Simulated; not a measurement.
# InSb: tensor shear ε_xy = +0.44 %

Start from InSb in the zinc blende structure (space group F-43m, No. 216; a = 6.520 Å). Axes: x, y, z lie along the cube axes.

Perturbation: tensor shear ε_xy = +0.44 % (engineering shear γ = 0.0088), atoms relaxed at fixed cell.

Method: DFT with PBEsol, PAW potentials and a 420 eV plane-wave cutoff, spin-orbit coupling left out, earlier PAW set. Γ-centred 12×12×12 mesh, Fermi–Dirac width 0.05 eV.

- Volume per atom: 34.64 Å³ (base 34.64 Å³)
- Space group: Imm2 (No. 44) (base F-43m (No. 216))
- Energy relative to the base (free energy F): +0.2 meV/atom
- Band gap: zero (base zero)
- Valley order (the lowest conduction-band minima on the path, energy above the VBM, named in the base's zone): Γ 0.01 eV; L along [1-11] 0.39 eV; L along [11-1] 0.46 eV; a point along [001], about 0.8 Å⁻¹ from Γ 1.15 eV
- Stress (xx, yy, zz, yz, xz, xy; compression positive): (0.0, 0.0, 0.0, 0.0, 0.0, -0.2) GPa (rough)

Cost of the whole job for the changed cell (relaxation, final SCF and bands): about 110 core-seconds (a rough figure).

Without a gap, meshes like the base's 12×12×12 leave anisotropic stresses uncertain by several tenths of a GPa, and small strain energies with them. Spin-orbit coupling, missing from the scalar runs, can matter with Sb. The cells carry an imposed strain or load. No phonon test of stability was made. The final runs are not spin-polarised. Gaps under 0.05 eV, about the width of the smearing, are given as zero. The bands are inverted at Γ here: the s-like level, which forms the conduction edge of real InSb, lies below the p-like valence top. The Γ entry in the valley order is thus a p-like level split off by the strain, not the usual conduction valley. The inversion and the zero gap are the functional's error, since real InSb is a semiconductor with a small gap.
